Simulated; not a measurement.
**What uniaxial strain ε_yy = −2.45 % does to AlAs**

Start from AlAs in the zinc blende structure (space group F-43m, No. 216; a = 5.6747 Å). Axes: x, y, z lie along the cube axes.

It is then changed as follows: uniaxial strain ε_yy = −2.45 %, all other strain components held at zero, atoms relaxed at fixed cell.

Calculations: PBEsol/PAW, scalar-relativistic without spin-orbit coupling. Settings: 10×10×10 k-points, 0.05 eV Fermi–Dirac smearing.

The space group changes from F-43m (No. 216) to I-4m2 (No. 119) and the shortest interatomic distance decreases by 0.020 Å, from 2.457 Å to 2.437 Å. The energy rises by 4.7 meV/atom and the band gap drops by 0.20 eV to 1.14 eV. The gap character comes out as indirect, Γ → M and the smallest direct gap grows by 0.11 eV to 2.02 eV. The electron mass changes from 0.87 mₑ along k, 0.24 mₑ across (at X) to 0.81 mₑ along k, 0.24 mₑ across (at X) and the hole mass is 0.12 mₑ along y, 0.46 mₑ across (at Γ). The valence-band top at Γ (three highest levels, from the VBM) goes from 0.00, 0.00, 0.00 eV to 0.00, -0.12, -0.12 eV and the stress (xx, yy, zz, yz, xz, xy; compression positive) amounts to (1.46, 2.69, 1.46, 0.00, 0.00, 0.00) GPa.

Final structure:

```
CELL_PARAMETERS angstrom
      0.00000     2.76784     2.83735
      2.83735     0.00000     2.83735
      2.83735     2.76784     0.00000
ATOMIC_POSITIONS crystal
  As 0.25000 0.25000 0.25000
  Al 0.00000 0.00000 0.00000
```

Effective masses come from finite differences of ±0.01 Å⁻¹. Along k means along the line from Γ to the band edge. No phonon test of stability was made. Labels are those of the standard path for the cell's own space group.
